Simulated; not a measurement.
Take ZnS in the zinc blende structure (space group F-43m, No. 216; a = 5.443 Å) as the base. Axes: x, y, z lie along the cube axes.

All numbers come from PBE, no SOC.

Base values:

The volume per atom is 20.16 Å³. The valley order is Γ 2.02 eV; L along ⟨111⟩ 3.26 eV; X along ⟨100⟩ 3.45 eV.

One thing is altered: compressive biaxial strain of 2.50 % in the plane normal to [111], as in epitaxy on a mismatched substrate; the out-of-plane cell vector and the atoms relax.

Question: What does the calculation give for the volume per atom after the change?

Answer: The volume per atom decreases by 0.70 Å³ to 19.46 Å³.

Question: What happens to the energy relative to the base?

Answer: The energy goes up by 12 meV/atom.

Question: What happens to the valley order?

Answer: The valley order (the lowest conduction-band minima on the path, energy above the VBM, named in the base's zone) becomes Γ 2.05 eV; L along [1-11] 3.14 eV; X along [100] 3.22 eV (base: Γ 2.02 eV; L along ⟨111⟩ 3.26 eV; X along ⟨100⟩ 3.45 eV).

The levels and masses belong to the bands next to the band gap. Stability against distortions was not tested.
